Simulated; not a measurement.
System: cubic perovskite TlCdF3. Method: PBE0 (plane waves, PAW).

Input:

Input:
```yaml
crystal:
  lattice:
    - [4.4, 0.0, 0.0]
    - [0.0, 4.4, 0.0]
    - [0.0, 0.0, 4.4]
  atoms:
    - { symbol: Tl, position: [0.0, 0.0, 0.0] }
    - { symbol: Cd, position: [0.5, 0.5, 0.5] }
    - { symbol: F, position: [0.5, 0.0, 0.5] }
    - { symbol: F, position: [0.0, 0.5, 0.5] }
    - { symbol: F, position: [0.5, 0.5, 0.0] }
basis:
  ecutwfc: 460
  ecutrho_ratio: 4
  xc_grid: 2
kpoints:
  mp_grid: { grid: [6, 6, 6] }
hamiltonian:
  xc: pbe0
  dispersion: none
  pseudopotentials: { kind: paw }
scf:
  occupations: { method: fermi_dirac, width: 0.01 }
  convergence: { dr2_threshold: 0.0000000005 }
output:
  forces: true
  stress: true
  eigenvalues: true
```

**Question.** How many irreducible k-points, plane waves at Γ does the program set up, and what pressure does the run end with?

**Answer.** 20 irreducible k-points, 1935 plane waves at Γ; P = 2.02 GPa, so the cell is compressed and would expand at this level.

Output (set-up and result lines):

```
WARN output.stress: scf.exx.energy_threshold = 1e-6 eV is looser than the 5e-8 eV advised for a stress under a hybrid functional (1e-8 eV for each atom of the …
Crystal: 5 atoms, lattice volume = 85.184 Å³
Basis set: ecut = 460 eV, 1935 PW (Γ), exchange–correlation on 64×64×64 points (8 copies of the dense FFT grid, shifted against one another)
Bands: 33, of which v1, the nominal top of the filled ones, is band 27 counted from 1 (26 counted from 0)
Symmetry: 48 space group operations
Space group: Pm-3m (ITA 221), of the structure as read, at distance tolerance 4.4e-5 Å
k-points: 20 of 216
Functional: x = pbe(κ = 0.804, μ = 0.2195149727645171), c = pbe(β = 0.06672455060314922), warm-up for x = 0.75 pbe(κ = 0.804, μ = 0.2195149727645171) + 0.25 exact, c = pbe(β = 0.06672455060314922)
SCF iter   1: F=—  HF=-22125.428679 eV  |F-HF|=—  |Δ(HF+E_count)|=         —  Δρ=1.65e-3  dr2=1.74e-3
SCF iter   2: F=-22125.429366 eV  HF=-22125.429240 eV  |F-HF|=1.26e-4  |Δ(HF+E_count)|=   5.61e-4  Δρ=7.00e-4  dr2=1.35e-4
Crystal: 5 atoms, lattice volume = 85.184 Å³
Initial density: handed on by an earlier stage of this run
Functional: x = 0.75 pbe(κ = 0.804, μ = 0.2195149727645171) + 0.25 exact, c = pbe(β = 0.06672455060314922)
  ...
Crystal: 5 atoms, lattice volume = 85.184 Å³
SCF iter   5: F=—  HF=-22128.755220 eV  |F-HF|=—  |Δ(HF+E_count)|=   9.86e-9  Δρ=1.40e-6  dr2=5.55e-10
SCF iter   6: F=-22128.755220 eV  HF=-22128.755220 eV  |F-HF|=2.18e-11  |Δ(HF+E_count)|=  2.40e-10  Δρ=2.69e-7  dr2=8.84e-11
SCF 3 converged in 6 iterations: F = -22128.755220 eV  dr2 = 8.84e-11
Free energy (F): -22128.755221 eV
Internal energy: -22128.755221 eV  (E = F + TS)
E sigma→0 (E₀):  -22128.755221 eV
Fermi energy:    6.717147 eV
--- Forces (eV/Å), atoms counted from 1 ---
  atom   1  Tl    -0.00000000     0.00000000    -0.00000000
  atom   2  Cd     0.00000000    -0.00000000     0.00000000
  atom   3  F      0.00000000    -0.00000000    -0.00000000
  atom   4  F      0.00000000    -0.00000000     0.00000000
  atom   5  F     -0.00000000    -0.00000000    -0.00000000
--- Stress (GPa, compression-positive) ---
        2.023429      -0.000000      -0.000000
       -0.000000       2.023429      -0.000000
        0.000000       0.000000       2.023429
  P = ⅓ Tr σ = 2.0234 GPa (20.234 kbar)
```

The PAW data were made under PBE.

Note: cell and atoms aren't relaxed at this level (pressure 2.0 GPa).

The program is a first-principles code.
